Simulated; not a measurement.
Start from P in the black-P type structure (space group Cmce, No. 64; a = 3.3022 Å, b = 10.6909 Å, c = 4.4666 Å; layered, stacked along the Cartesian y axis).

Computed with r2SCAN+rVV10, PAW, 500 eV (scalar-relativistic without spin-orbit coupling), earlier PAW set.

One change was made to it. Results:

```tsv
quantity	base	after
volume per atom	19.71 Å³	15.75 Å³
band gap	zero	zero
```

Question: Name the change that was made.
(A) P → Pt
(B) P → As
(C) P → Sb

Answer: A, P → Pt. For comparison, the volume per atom in the other runs: P → Sb gives 31.94 Å³; P → As gives 23.51 Å³.

Spin-orbit coupling, missing from the scalar runs, can matter with Sb. Stability against distortions was not tested. As relaxed here, Pt and Sb are hypothetical phases, not in the database extracts checked. All final runs are without spin polarisation. Pt (to Fmmm) changed shape or symmetry markedly on relaxing and may have left the parent's structure type. Gaps under 0.05 eV, about the width of the smearing, are given as zero. This is not the structure that As has at room temperature and ambient pressure. A zero or small gap of P can be the functional's error rather than a property of the material.
